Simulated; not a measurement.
YN under load (space group Immm), r2SCAN with spin-orbit coupling, rigid bands. Condition of this run: uniaxial stress along [110] of -2 GPa (compression positive) (the target of the relaxation). Band gap 0.55 eV, N_c = 1.01e19 cm⁻³ and N_v = 1.78e19 cm⁻³ at 300 K, conductivity masses along y (a = (0.01, 2.45, 2.44) Å; b = (2.45, 0.01, 2.44) Å; c = (2.46, 2.46, 0.00) Å) of 0.214 mₑ (electrons) and 0.663 mₑ (holes). Take k_BT = 0.02585 eV.

A film of it is 5 nm thick, with its normal along the direction named. Estimate the confinement energies in an infinite well.

ħ²π²/(2m t²) = 0.376 eV·nm²/(m/mₑ × t²) gives 70.3 meV for electrons and 22.7 meV for holes, so the gap would widen to about 0.64 eV. Finite barriers and nonparabolic bands lower this, and with several valleys or bands the heaviest mass along the normal sets the lowest level, not this average.

Find the intrinsic carrier density and the intrinsic Fermi level.

n_i = √(N_c N_v) exp(−E_g/2k_BT) = 1.34e19 × exp(−10.64) = 3.2e14 cm⁻³. The level lies (k_BT/2) ln(N_v/N_c) = 7 meV from mid-gap (positive towards the conduction band). Each 0.1 eV added to the gap lowers n_i by a factor of 6.9.

What thermal injection velocity √(2k_BT/πm) limits a ballistic channel along the direction named?

1.16e7 cm/s for electrons and 6.61e6 cm/s for holes, a ratio of √(m_h/m_e) = 1.76, for dilute carriers.

Rigid bands with the computed gap; masses take one relaxation time for all states.
